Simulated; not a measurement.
**MoSe2, response to strain**

Consider MoSe2 in the 2H-MoS2 type structure (space group P6_3/mmc, No. 194; a = 3.305 Å, c = 13.091 Å; layered, stacked along the Cartesian z axis). Axes: x lies along a and z along c of the hexagonal cell.

Strains are applied to the cell and any free atomic positions relax; under biaxial strain the out-of-plane vector relaxes too.

Computed with r2SCAN+rVV10, spin-orbit coupling left out, earlier PAW set.

Notes on the quantities. pressure: mean of the normal stresses, compression positive; electron mass: principal values. The points (0.182, 0.182, 0) and (0.182, 0.364, 0) are the same valley on the line from Γ to K, written in two settings of the hexagonal cell.

| variant | width of the top valence band | pressure | gap character | band gap | electron mass |
|---|---|---|---|---|---|
| base | 1.38 eV | 0.00 GPa | indirect, Γ → k = (0.182, 0.182, 0) in the run's primitive reciprocal basis | 0.98 eV | 0.50, 0.53, 0.77 mₑ (off the special points) |
| biaxial strain −3.43 %, plane normal [001], relaxed out of plane | 1.13 eV | 5.83 GPa | indirect, K → k = (0.182, 0.364, 0) in the run's primitive reciprocal basis | 1.11 eV | 0.41, 0.43, 0.58 mₑ (off the special points) |
| biaxial strain +1.12 %, plane normal [001], relaxed out of plane | 1.42 eV | -1.62 GPa | indirect, Γ → K | 0.94 eV | – |
| biaxial strain +4.55 %, plane normal [001], relaxed out of plane | ___ | ___ | indirect, Γ → K | ___ | – |
| isotropic strain −2.91 % | 1.40 eV | 6.66 GPa | indirect, Γ → k = (0.182, 0.182, 0) in the run's primitive reciprocal basis | 0.86 eV | 0.40, 0.41, 0.58 mₑ (off the special points) |
| isotropic strain −2.71 % | 1.42 eV | 6.10 GPa | indirect, Γ → k = (0.182, 0.182, 0) in the run's primitive reciprocal basis | 0.87 eV | 0.41, 0.42, 0.59 mₑ (off the special points) |

Task: Complete the table.

Result: 
- biaxial strain +4.55 %, plane normal [001], relaxed out of plane, width of the top valence band: 1.46 eV
- biaxial strain +4.55 %, plane normal [001], relaxed out of plane, pressure: -5.88 GPa
- biaxial strain +4.55 %, plane normal [001], relaxed out of plane, band gap: 0.39 eV

Masses are band curvatures over ±0.01 Å⁻¹ around the edge. Whether these cells are dynamically stable was not tested.
